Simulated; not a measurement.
# Sc: pressure series

Take Sc in the hcp (Mg type) structure (space group P6_3/mmc, No. 194; a = 3.277 Å, c = 5.085 Å) as the base.

Cell and atoms are relaxed at each pressure.

Level of theory: PBEsol, spin-orbit coupling left out.

Candidates:
(a) pressure −2 GPa
(b) pressure 22.5 GPa
(c) pressure 9 GPa

For the base:

| Quantity | Result |
|---|---|
| c/a ratio | 1.552 |

Q: Order them by c/a ratio, highest first.

A: (a) pressure −2 GPa (1.554), (c) pressure 9 GPa (1.542), (b) pressure 22.5 GPa (1.537)

Load acts through the strain it causes; cell and atoms are relaxed under it. No phonon test of stability was made. Competing high-pressure phases were not computed. The final runs are not spin-polarised.
